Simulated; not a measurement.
Worked example: relaxation of the atoms of TlPdF3 (P1, 5 atoms in the cell).

Computed with LDA (PW92), default PAW files made with PBE (plane waves).

The change in words: one atom moved by 0.15 angstrom; relax: default → atoms; relax.f_tol: default → 0.2 eV/Å. Reference geometry:
```yaml
crystal:
  lattice:
    - [4.29269, 0.00000, 0.00000]
    - [0.01633, 4.29273, 0.00000]
    - [0.00345, 0.03399, 4.29343]
  atoms:
    - { symbol: Tl, position: [0.99901, 0.99809, 0.99339] }
    - { symbol: Pd, position: [0.50009, 0.49781, 0.48724] }
    - { symbol: F, position: [0.00007, 0.49642, 0.48572] }
    - { symbol: F, position: [0.50151, 0.49987, 0.98714] }
    - { symbol: F, position: [0.49931, 0.99780, 0.48651] }
```

Reference input (self-consistent single point, DFT, LDA (PW92), plane waves, default PAW files made with PBE): basis.ecutwfc = 420 eV; kpoints.mp_grid.grid = 6 6 6; hamiltonian.xc = lda; hamiltonian.pseudopotentials = {kind: paw} (the program's default PAW files); scf.occupations.method = gaussian; scf.occupations.width = 0.1 eV. This run's input differs from it in these lines:

```diff
@@ -7,3 +7,3 @@
   atoms:
-    - { symbol: Tl, position: [0.99901000, 0.99809000, 0.99339000] }
+    - { symbol: Tl, position: [0.99898300, 0.99781300, 1.02832700] }
     - { symbol: Pd, position: [0.50009000, 0.49781000, 0.48724000] }
@@ -21,2 +21,4 @@
   occupations: { method: gaussian, width: 0.1 eV }
+relax:
+  f_tol: 0.2
 output:
```

Output (repeated stretches shortened):

```
   [... SCF lines of the steps left out ...]
relax step   1: F+E_penalty+E_count = -20370.73164607 eV  Δ(F+E_penalty+E_count) = +0.000e0 eV  max|allowed force component| = 9.338e-2 eV/Å  Δτ_max = 0.0000 Å  (6 SCF iters, dr2 threshold 1.00e-4 eV, accepted)
relax step   2: F+E_penalty+E_count = -20370.73164648 eV  Δ(F+E_penalty+E_count) = -4.098e-7 eV  max|allowed force component| = 9.387e-2 eV/Å  Δτ_max = 0.0000 Å  (3 SCF iters, accepted)
Stability not checked: this state was not tested for a lower state beside it, because too few of the mixer's solves of this state at the end of the SCF gave a …
Free energy (F): -20370.731646 eV
Internal energy: -20370.723856 eV  (E = F + TS)
E sigma→0 (E₀):  -20370.727751 eV
Entropy (-TS):   -0.007791 eV (-1.558 meV/atom)
Fermi energy:    7.310383 eV
--- Forces (eV/Å), atoms counted from 1 ---
  atom   1  Tl     0.00067487     0.00288712    -0.03812598
  atom   2  Pd     0.00002926     0.00222327     0.09389711
  atom   3  F      0.00152190     0.00848452    -0.02587836
  atom   4  F     -0.00929896    -0.01555537     0.00260254
  atom   5  F      0.00707810     0.00193990    -0.03236136
--- Stress (GPa, compression-positive) ---
   [... lines left out ...]
  atoms:
    - { symbol: Tl, position: [0.9989829999999995, 0.9978129999999996, 1.0283269999999998] }
    - { symbol: Pd, position: [0.50009, 0.49780999999999986, 0.48724] }
    - { symbol: F, position: [7.000000000000067e-5, 0.49641999999999986, 0.48572] }
    - { symbol: F, position: [0.50151, 0.4998699999999999, 0.98714] }
    - { symbol: F, position: [0.49930999999999987, 0.9977999999999998, 0.48650999999999994] }
```

The run met its force tolerance without moving any atom: the largest force at the start, 0.094 eV/Å, was already below the loose 0.2 eV/Å. Tl therefore stays displaced by 0.15 Å, and the final geometry is the starting one, not a relaxed minimum.

Summary of the result:
- Free energy E − TS (on the zero of these files): -20370.7316 eV
- Fermi level (on the code's own zero): 7.31 eV
- Pressure: -6.17 GPa
- Largest force (vector length): 0.094 eV/Å
- Relaxation steps: 2

The starting cell comes from a database of computed structures (which also holds hypothetical and non-ambient phases and stackings), without a prior relaxation at this level. Its lattice was rescaled by up to half a per cent. For this run, on top of that: one atom moved by 0.15 angstrom. Spin polarisation is off. The program's pressure includes its estimate of the finite-basis (Pulay) stress. Without the estimate this run gives -6.85 GPa.

Cost on one core of a shared machine: roughly 40 s.

Keys are those of the program.
